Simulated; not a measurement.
SnO2 (Pa-3, No. 205, 12 atoms in the cell; start mp-697; a measured phase of this formula has another space group), treated with PBEsol+SOC (plane waves, PAW).

Settings: plane-wave cutoff 520 eV, 6×6×6 k mesh, Fermi–Dirac smearing 0.01 eV, PAW data made under PBE.

Cell (relaxed with PBEsol):

```xyz
12
Lattice="5.1123 0.0000 0.0000 0.0000 5.1123 0.0000 0.0000 0.0000 5.1123" Properties=species:S:1:pos:R:3 pbc="T T T"
Sn     0.0000     2.5561     2.5561
Sn     2.5561     2.5561     0.0000
Sn     2.5561     0.0000     2.5561
Sn     0.0000     0.0000     0.0000
O      1.7347     0.8215     4.2908
O      3.3776     4.2908     0.8215
O      0.8215     4.2908     1.7347
O      4.2908     0.8215     3.3776
O      4.2908     1.7347     0.8215
O      0.8215     3.3776     4.2908
O      3.3776     3.3776     3.3776
O      1.7347     1.7347     1.7347
```

Q: Predict the band gap.

A: 
band gap: 0.85 eV (on the SCF k mesh)

Computed values are for the static lattice.

Computing time: roughly 60 core-seconds.

A start named mp-… is a Materials Project structure, which need not be a measured phase.
